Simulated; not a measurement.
The reference is Ga2S3 (space group P-3m1, No. 164; a = 3.5372 Å, c = 9.2264 Å).

The values are results of r2SCAN (PAW, no spin-orbit coupling), not measurements.

Base values:

| Quantity | Value |
|---|---|
| Electron mass | 0.15, 0.40, 0.87 mₑ |

Modification: an isotropic linear strain of −0.92 %, atoms relaxed at fixed cell.

Question: What does the calculation give for the electron mass, energy relative to the base and largest internal atomic displacement after the change?

Answer: The electron mass (principal values) goes from 0.15, 0.40, 0.87 mₑ to 0.15, 0.37, 0.82 mₑ; the energy rises by 2.4 meV/atom; the largest internal atomic displacement is 0.039 Å.

Masses are band curvatures over ±0.01 Å⁻¹ around the edge. One number stands for values within 4 % of each other. Relaxations can't break the symmetry they start with, and stability was not tested. Ga2S3 in this structure type is a model phase that may not exist.
